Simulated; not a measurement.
Corundum Ga2O3 (metastable phase): band gap by level of theory

No measured value is used here.

| level (code) | value (eV) | cell (Å³/atom) |
|---|---|---|
| LDA | 2.81 (indirect) | 9.61 |
| PBE | 2.88 (indirect) | 9.61 |
| RPBE | 2.96 (indirect) | 9.61 |
| PBE-D4 | 2.67 | 9.82 |
| r²SCAN+SOC | 3.58 (indirect) | 9.61 |
| PBE0+SOC | 5.36 (indirect) | 9.61 |
| r²SCAN0 | 5.87 (indirect) | 9.61 |
| Hartree–Fock | 13.94 (indirect) | 9.61 |

Computed values are for a static lattice. Spin–orbit coupling is included only where a level's name says +SOC; with heavier elements it mostly lowers gaps and can invert bands.  PBE-D4: the gap is read on the k mesh or supercell of the run alone and can be too large. Values are at the measured cell (atoms relaxed with PBEsol); PBE-D4 at the level's own equilibrium cell. Cutoffs and k meshes differ between the levels. The program's density-functional and Hartree–Fock values are scalar-relativistic unless marked +SOC, with PAW data made under PBE.

The program is a first-principles code.
